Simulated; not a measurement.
Start from CdF₂ in the fluorite structure (space group Fm-3m, No. 225; a = 5.384 Å). Axes: x, y, z lie along the cube axes.

One thing is altered: uniaxial stress, 0.5 GPa tension along z, with the cell and atoms free to relax against it.

Levels (PAW): PBEsol (420 eV, without spin-orbit coupling); PBEsol+SOC (420 eV, noncollinear with spin-orbit coupling).

The geometry is relaxed with PBEsol.

PBEsol smallest direct gap: 3.42 eV
PBEsol width of the top valence band: 0.49 eV
PBEsol band gap: 2.93 eV
PBEsol gap character: indirect, P → Γ

Problem. Predict the smallest direct gap, width of the top valence band, band gap and gap character from PBEsol+SOC.

Solution. The smallest direct gap decreases by 0.08 eV to 3.34 eV; the width of the top valence band falls by 0.058 eV, from 0.49 eV to 0.44 eV; the band gap is still 2.93 eV; the gap character remains indirect, P → Γ.

Single points use the geometry relaxed with PBEsol. Differences between runs with and without spin-orbit coupling are approximate. Load acts through the strain it causes; cell and atoms are relaxed under it. Beyond what the load breaks, stability against distortions was not tested. k-point labels follow each cell's own Brillouin zone.
